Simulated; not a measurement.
# Eu: non-magnetic

Base system: Eu in the bcc (W type) structure (space group Im-3m, No. 229; a = 4.450 Å; ferromagnetic).

One thing is altered: the non-magnetic state is imposed and the cell is relaxed again.

The values are results of r2SCAN/PAW, no SOC, earlier PAW set, not measurements. k-mesh 16×16×16 (Γ-centred); smearing 0.05 eV (Fermi–Dirac), for the changed cell.

```csv
quantity,base,changed,shift
volume per atom,44.06 Å³,35.52 Å³,-8.54 Å³
"space group (of the atoms, moments ignored)",Im-3m (No. 229),Fmmm (No. 69),–
shortest interatomic distance,3.854 Å,3.579 Å,-0.275 Å
energy relative to the base (σ→0) (to 0.01 eV only: unlike meshes or grids),0.00 eV/atom,+7.70 eV/atom,+7.70 eV/atom
band gap,zero,zero,–
```

Final structure:

```
CELL_PARAMETERS angstrom
      0.00000     2.87960     2.90297
      2.12467     0.00000     2.90297
      2.12467     2.87960     0.00000
ATOMIC_POSITIONS crystal
  Eu 0.00000 0.00000 0.00000
```

The magnetic state is the one reached from the starting moments; the real material's order can differ, and small cells can't hold many antiferromagnetic ones. The state of the 4f shell was not checked for lower solutions. Stability against distortions was not tested. Spin-polarised in the final run: base; the other runs are not.
